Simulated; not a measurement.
## SnO2: pressure series

Take SnO2 in the rutile structure (space group P4_2/mnm, No. 136; a = 4.769 Å, c = 3.212 Å) as the base.

Cell and atoms are relaxed at each pressure within the tetragonal rutile symmetry, which every row keeps.

Computed with PBEsol, PAW, 420 eV (no spin-orbit coupling).

Notes on the quantities. enthalpy: H = E + PV relative to the base's energy.

```tsv
case	band gap	enthalpy	lattice parameter a
base	0.92 eV	–	9.012 bohr
pressure −2 GPa	0.81 eV	-0.15 eV/atom	9.054 bohr
pressure −1 GPa	0.86 eV	-0.08 eV/atom	9.033 bohr
pressure 2.1 GPa	1.03 eV	+0.16 eV/atom	8.972 bohr
pressure 4.5 GPa	1.15 eV	+0.34 eV/atom	8.928 bohr
pressure 9 GPa	1.37 eV	+0.67 eV/atom	8.855 bohr
pressure 15 GPa	___	+1.10 eV/atom	___
pressure 22.5 GPa	1.97 eV	+1.63 eV/atom	8.672 bohr
pressure 30 GPa	2.27 eV	+2.14 eV/atom	8.587 bohr
```

Q: Some entries are withheld; estimate them.

A: 
- pressure 15 GPa, band gap: 1.65 eV
- pressure 15 GPa, lattice parameter a: 8.767 bohr

Load acts through the strain it causes; cell and atoms are relaxed under it. No phonon test of stability was made. Competing high-pressure phases were not computed. Real SnO2 distorts to the orthorhombic CaCl2-type structure under pressure, so the rows at the highest pressures describe rutile held by symmetry, not the stable phase.
